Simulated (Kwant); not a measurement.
Computed with Kwant: Hückel tight-binding model, one pz orbital an atom, one spin, coherent transport at 0 K. Conductance is in e²/h.

Model system: π system c1ccncc1 between two chain leads. The π system is taken as planar. Atoms are numbered from 0 in the order of the SMILES. Site energies (eV, carbon 0): [0.0, 0.0, 0.0, -1.2, 0.0, 0.0]. Bonds (i, j, β in eV): (0,1,-2.4) (1,2,-2.4) (2,3,-2.4) (3,4,-2.4) (4,5,-2.4) (5,0,-2.4). Leads: chains of hopping −3.6 eV, joined by −0.72 eV to atoms 0 and 2.

Site energies and bond integrals are typed Hückel values.

Sweep values stay those of the base run.

One input was changed, with this effect: transmission at E = 0 0.00022 → < 1e-12.

Task: Which change was it?
A) contacts moved from atoms [0, 2] to [0, 1]
B) contacts moved from atoms [0, 2] to [2, 4]
C) contacts moved from atoms [0, 2] to [1, 2]
D) contacts moved from atoms [0, 2] to [1, 5]
E) contacts moved from atoms [0, 2] to [1, 4]

Result: D, contacts moved from atoms [0, 2] to [1, 5]
